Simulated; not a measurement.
ZnInGaO4: response to strain

Consider an ordered model of layered ZnInGaO$_{4}$ (space group R3m, No. 160): Ga and Zn fill separate layers here, while in the real crystal they are mixed on shared sites.

```
ZnInGaO4
1.0
    1.67802     0.96880     8.70383
   -1.67802     0.96880     8.70383
    0.00000    -1.93761     8.70383
In Ga Zn O
1 1 1 4
Direct
  0.99692   0.99692   0.99692
  0.21295   0.21295   0.21295
  0.78120   0.78120   0.78120
  0.13648   0.13648   0.13648
  0.87896   0.87896   0.87896
  0.28877   0.28877   0.28877
  0.70473   0.70473   0.70473
```

Cartesian axes are those of the cell as printed.

Strains are applied to the cell and any free atomic positions relax; under stress the whole cell relaxes.

The values are results of PBE (plane waves to 420 eV, PAW, no spin-orbit coupling), not measurements.

Notes on the quantities. energy relative to the base: free energy F.

| change | electron mass | space group | band gap | energy relative to the base |
|---|---|---|---|---|
| base | 0.17 mₑ along c, 0.19 mₑ across (at Γ) | R3m (No. 160) | 1.11 eV | 0 meV/atom |
| uniaxial strain ε_xx = −1.04 % | ? | Cm (No. 8) | ? | ? |
| uniaxial strain ε_yy = +1.69 % | 0.16 mₑ along z, 0.18 mₑ across (at Γ) | Cm (No. 8) | 1.04 eV | +2.4 meV/atom |
| uniaxial stress, 3 GPa compression along z | 0.18 mₑ along z, 0.19 mₑ across (at Γ) | R3m (No. 160) | 1.18 eV | +2.1 meV/atom |

Complete the table.


- uniaxial strain ε_xx = −1.04 %, electron mass: 0.17 mₑ along z, 0.19 mₑ across (at Γ)
- uniaxial strain ε_xx = −1.04 %, band gap: 1.13 eV
- uniaxial strain ε_xx = −1.04 %, energy relative to the base: +1.0 meV/atom

Masses are band curvatures over ±0.01 Å⁻¹ around the edge. Gaps are Kohn–Sham eigenvalue differences; semilocal functionals usually give less than the measured gap. Stability under load was not tested beyond the relaxation.

The program is an electronic-structure code.
